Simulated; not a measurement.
# A short convergence ladder for SnO (P4mm, 4 atoms in the cell)

```yaml
crystal:
  lattice:
    - [3.78100, 0.00000, 0.00000]
    - [0.00000, 3.78100, 0.00000]
    - [0.00000, 0.00000, 4.81580]
  atoms:
    - { symbol: Sn, position: [0.50000, 0.00000, 0.77238] }
    - { symbol: Sn, position: [0.00000, 0.50000, 0.23800] }
    - { symbol: O, position: [0.50000, 0.50000, 0.00000] }
    - { symbol: O, position: [0.00000, 0.00000, 0.00000] }
```

Base method: PBEsol, default PAW files made with PBE (plane waves).

Base settings: basis.ecutwfc = 420 eV; kpoints.mp_grid.grid = 7 7 5; hamiltonian.xc = pbesol; hamiltonian.pseudopotentials = {kind: paw} (the program's default PAW files); scf.occupations.method = fermi_dirac; scf.occupations.width = 0.02 eV.

**The width of Fermi-Dirac smearing**

The mesh stays at the base's, so the ladder's end is converged at best in this setting alone.

The crystal has a gap of about 0.35 eV on this mesh, so widths well below the gap hardly change the occupations.

Only energies are tabulated.

| scf.occupations.width | free energy less the last step's (meV/atom) | energy extrapolated to zero width less the last step's (meV/atom) |
|---|---|---|
| 1 eV | -292.57 | 127.15 |
| 0.5 eV | -35.56 | 19.76 |
| 0.2 eV | -2.09 | 0.67 |
| 0.1 eV | 0.00 | 0.00 |

Widest scf.occupations.width that holds the free energy within 5 meV/atom of the last step, with all finer ones: 0.2 eV; the step before is off by 36 meV/atom.

Widest scf.occupations.width that holds the energy extrapolated to zero width within 2 meV/atom of the last step, with all finer ones: 0.2 eV; the step before is off by 20 meV/atom.

On the base run: the starting cell has typed, rounded lattice constants, without a prior relaxation at this level. Its lattice was rescaled by up to half a per cent. One atom was moved a little off its site on purpose. In the base run, with a pressure of about 3 GPa the cell is away from its equilibrium volume at this level. The program's pressure includes its estimate of the finite-basis (Pulay) stress.

Keys are those of the program.
